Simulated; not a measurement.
Start of a relaxation of AlN-ML on WSSe (WSSe trigonal-prismatic (1H); with Se of the lower layer towards Al/N of the upper; AlN-ML a predicted or substrate-bound sheet, here free; layers strained to one cell):

```
CELL_PARAMETERS angstrom
      3.22148     0.00000     0.00000
     -1.61074     2.78989     0.00000
      0.00000     0.00000    24.60000
ATOMIC_POSITIONS crystal
  S  0.66667 0.33333 0.36585
  W  0.33333 0.66666 0.42805
  Se 0.66667 0.33333 0.49797
  Al 0.33333 0.66666 0.63415
  N  0.00000 0.00000 0.63415
```

Computed with PBE (plane waves to 420 eV, PAW). Spin–orbit coupling is left out. Its k-point mesh 12×12×1, Fermi–Dirac width 0.01 eV. A dipole correction is on.

Without a dispersion term the force test is met over a range of spacings. Held fixed: the whole cell; free forces relaxed under 0.012 eV/Å.

Question: What does it relax into, and how much energy is released?

Answer: The energy falls by 0.020 eV, and the end has space group P3m1, which the start had and the run cannot lower; the largest move of an atom within the cell is 0.358 Å (N5).

```
CELL_PARAMETERS angstrom
      3.22148     0.00000     0.00000
     -1.61074     2.78989     0.00000
      0.00000     0.00000    24.60000
ATOMIC_POSITIONS crystal
  S  0.66667 0.33333 0.35566
  W  0.33333 0.66667 0.41860
  Se 0.66667 0.33333 0.48871
  Al 0.33333 0.66667 0.64852
  N  0.00000 0.00000 0.64868
```
